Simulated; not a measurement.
Take YN in the rock salt structure (space group Fm-3m, No. 225; a = 4.896 Å) as the base. Axes: x, y, z lie along the cube axes.

The values are results of Kohn–Sham DFT with the r2SCAN functional, run with PAW and 500 eV plane waves, scalar-relativistic without spin-orbit coupling, not measurements.

One thing is altered: the cell is scaled by 1.0204 in all directions, atoms relaxed at fixed cell.

Predict the stress tensor and what it implies for the stiffness.

Stress of the strained cell less that of the base (GPa, compression positive):
```
  -9.05    0.00    0.00
   0.00   -9.05    0.00
   0.00    0.00   -9.05
```

Then B = −ΔP/(ΔV/V₀) with ΔV/V₀ = 0.0625 gives secant stiffness values (nonlinear terms included at this strain): B ≈ 145 GPa.

As a check, the harmonic strain energy −½ V₀ Δσ:ε is 25 meV/atom; the computed energy rise is 27 meV/atom.

Stability against distortions was not tested.
